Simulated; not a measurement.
Input for Ti 3C with extrinsic stacking, 10 layers (in a parent form that need not be the stable one):

Input:
```yaml
crystal:
  lattice:
    - [2.910026824, -0.000000029, 0.00000002]
    - [-1.455013387, 2.520157169, -0.000000028]
    - [0.000000166, -0.000000166, 23.760269631]
  atoms:
    - { symbol: Ti, position: [0.0, 0.0, 0.0] }
    - { symbol: Ti, position: [0.3333333, 0.6666667, 0.1] }
    - { symbol: Ti, position: [0.6666667, 1.3333333, 0.2] }
    - { symbol: Ti, position: [0.0, 0.0, 0.3] }
    - { symbol: Ti, position: [0.3333333, 0.6666667, 0.4] }
    - { symbol: Ti, position: [0.6666667, 1.3333333, 0.5] }
    - { symbol: Ti, position: [0.0, 0.0, 0.6] }
    - { symbol: Ti, position: [0.3333333, 0.6666667, 0.7] }
    - { symbol: Ti, position: [0.6666667, 1.3333333, 0.8] }
    - { symbol: Ti, position: [0.3333333, 0.6666667, 0.9] }
basis:
  ecutwfc: 420
  ecutrho_ratio: 4
  xc_grid: 2
kpoints:
  mp_grid: { grid: [27, 27, 5] }
hamiltonian:
  xc: pbe
  dispersion: none
  pseudopotentials: { kind: paw }
scf:
  n_extra_bands: 22
  occupations: { method: fermi_dirac, width: 0.1 }
output:
  forces: true
  stress: true
relax:
  f_tol: 0.01
  max_steps: 60
  cell: { fix: [a, b, gamma], stress_tol: 0.03 }
```

Calculation: PBE (plane waves to 420 eV, PAW). No spin–orbit coupling; the runs are not spin-polarised. Its k-point mesh 27×27×5, Fermi–Dirac width 0.1 eV.

**Question.** What does the end of the output print (band table and long remarks left out, numbers rounded to eight decimals)?

**Answer.** 
```
SCF converged after 9 iterations
Free energy (F): -24996.417718 eV
Harris-Foulkes:  -24996.417718 eV  (|F-HF|=0.00e0)
Internal energy: -24995.868461 eV  (E = F + TS)
E sigma→0 (E₀):  -24996.143090 eV
Entropy (-TS):   -0.549257 eV (-54.926 meV/atom)
Fermi energy:    13.260671 eV
--- Per-component energies (eV) ---
  E_band       = -1573.456579
  E_kinetic    = 2724.729144
  E_local      = -8134.061730  (includes V_loc(G=0)·N_el)
  E_nonlocal   = 81.250840
  E_hartree    = 3341.407974
  E_xc         = -974.416054
  E_vxc        = -1219.035139  (∫ρ·V_xc dr)
  E_paw        = -10476.072224  (= ΣΔE_a)
  E_vpaw       = -1709.156713  (= ΣTr[D̂ρ^β])
  E_aug_tail   = 0.001072  (compensation charges beyond the density's cutoff)
  E_ewald      = -11558.707483
  E_smearing   = -0.549257  (= −TS)
  E_closure    = 0.000000  (closes the sum)
  Σ components = -24996.417718   (vs F -24996.417718, Δ=0.00e0)
--- Forces (eV/Å), atoms counted from 1 ---
  atom   1  Ti    0.00000000    0.00000000    -0.00262657
  atom   2  Ti     0.00000000     0.00000000     0.00371537
  atom   3  Ti    0.00000000    0.00000000    -0.00315312
  atom   4  Ti     0.00000000     0.00000000     0.00183360
  atom   5  Ti     0.00000000     0.00000000     0.00000000
  atom   6  Ti    0.00000000    0.00000000    -0.00183360
  atom   7  Ti     0.00000000     0.00000000     0.00315312
  atom   8  Ti    0.00000000    0.00000000    -0.00371537
  atom   9  Ti     0.00000000     0.00000000     0.00262657
  atom  10  Ti     0.00000000    0.00000000     0.00000000
  max |Σ_I F_I| component: 7.45e-17 eV/Å
--- Stress (GPa, compression-positive) ---
        0.639367       0.000000      0.000000
        0.000000       0.639367      0.000000
       0.000000      0.000000       0.004780
  P = ⅓ Tr σ = 0.4278 GPa (4.278 kbar)
--- Relaxed structure (3 steps of the walk, 3 accepted, 1 SCFs on fresh bases) ---
  F+E_penalty+E_count = -24996.41771821 eV   max|allowed force component| = 3.715e-3 eV/Å   (the final SCF, on the basis selected at the relaxed cell)
  cell:  # Å, volume = 173.8486 Å³
    - [2.91002682, -2.89337565e-8, 0.0]
    - [-1.45501339, 2.52015717, 0.0]
    - [1.34722168e-9, 1.84853304e-9, 23.70535883]
  atoms:
    - { symbol: Ti, position: [0.0, 0.0, -0.00036996] }
    - { symbol: Ti, position: [0.33333333, 0.66666667, 0.09965161] }
    - { symbol: Ti, position: [0.66666667, 1.33333333, 0.19943145] }
    - { symbol: Ti, position: [0.0, 0.0, 0.29973700] }
    - { symbol: Ti, position: [0.33333333, 0.66666667, 0.40000000] }
    - { symbol: Ti, position: [0.66666667, 1.33333333, 0.50026300] }
    - { symbol: Ti, position: [0.0, 0.0, 0.60056855] }
    - { symbol: Ti, position: [0.33333333, 0.66666667, 0.70034839] }
    - { symbol: Ti, position: [0.66666667, 1.33333333, 0.80036996] }
    - { symbol: Ti, position: [0.33333333, 0.66666667, 0.90000000] }
```

Cost: roughly 18 core-minutes.
